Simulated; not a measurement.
W on the 1x1 (110) surface of bcc Mo, one in a 2x2 cell, energies for each (28.3 Å²). Energies are against an atom of bcc W, without zero-point or thermal terms; each row is named by its start. No converged result for: 2 more starts.

All values below come from PBE (plane waves to 420 eV, PAW).

Model: 17-atom slab, 6.5 Å thick at the start under the adsorbate (thin: gaps and levels are the slab's own), 6x6x1 mesh, Fermi-Dirac 0.1 eV, dipole correction, 8 atoms held, the rest relaxed; each run with such symmetry as its start has, which holds W laterally at its bridge (so neither site is shown to be a minimum); spin-polarised, no spin-orbit, no U, no dispersion correction.

A negative adsorption energy means that the adsorbate is more stable on the surface than in its reference. Heights count from the host atoms within 0.3 Å of the top one.

| starting site | E_ads (eV) | height (Å) | nearest host atom (Å) | bonded to | Δ work function (eV) | lateral drift (Å) | moment (μB) |
|---|---|---|---|---|---|---|---|
| bridge Mo-Mo (span 2.7 Å) | ? | 1.83 | Mo 2.36 | 2 Mo (2 more at 3.12 Å) | -0.99 | 0.0 | 0.0 |
| bridge Mo-Mo (span 3.2 Å) | 1.74 | ? | Mo 2.42 | 4 Mo | ? | 0.0 | 0.0 |

**Question.** What belongs in the gaps?

**Answer.** 
- bridge Mo-Mo (span 2.7 Å), E_ads (eV): 2.50
- bridge Mo-Mo (span 3.2 Å), height (Å): 1.75
- bridge Mo-Mo (span 3.2 Å), Δ work function (eV): -1.11
